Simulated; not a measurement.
Consider a 16-atom cell of Ga(P,N) started in the zinc blende structure, site fractions P 0.625, N 0.375, short-range order -0.07 in the first shell of the mixed sites (0 is random, a negative value favours unlike neighbours), space group R3m at the end, an ordered arrangement that its symmetry holds. Its start:

```xyz
16
Lattice="-0.0206 5.1897 5.1897 5.1691 0.0000 5.1691 5.1691 5.1691 0.0000" Properties=species:S:1:pos:R:3 pbc="T T T"
Ga     0.1548    -0.1633    -0.1548
Ga     2.7479     2.4297    -0.1548
Ga     2.5889    -0.0044     2.5802
Ga     5.3239     2.4297     2.4212
Ga    -0.0233     2.6079     2.8630
Ga     2.4592     5.2945     2.7099
Ga     2.3061     2.6079     5.1924
Ga     5.1458     5.4475     5.1924
P      1.2295     1.3550     1.2831
P      3.8441     3.9096     1.3250
P      3.8860     1.3550     3.9396
P      6.3986     3.8676     3.9396
N      1.2781     3.8627     3.8910
N      3.8909     6.4755     3.8910
P      3.9105     3.8432     6.4277
N      6.4472     6.4755     6.4472
```

The mixing enthalpy is taken against the end members in the zinc blende type (which need not be the stable form of GaN), relaxed in the same cell and mesh.

Calculation: PBE (plane waves to 420 eV, PAW). No spin–orbit coupling; PBE gaps are too small against experiment. Its k-point mesh 4×4×4, Fermi–Dirac width 0.01 eV.

```tsv
end member	weight	volume per atom (Å³)	PBE gap (eV)
GaP	0.625	20.88	1.57
GaN	0.375	11.77	1.54
```

Task: Predict the alloy's volume, bond lengths, mixing enthalpy and gap.

Result: volume per atom: 17.30 Å³
Ga–P bonds: 2.327 Å on average, from 2.257 to 2.400 (20)
Ga–N bonds: 2.110 Å on average, from 2.007 to 2.245 (12)
mixing enthalpy per site of the mixed sublattice: 452 meV
departure of the mean lattice parameter from Vegard's line: +0.5 %
PBE gap over the mesh and listed points off it: closed or nearly so
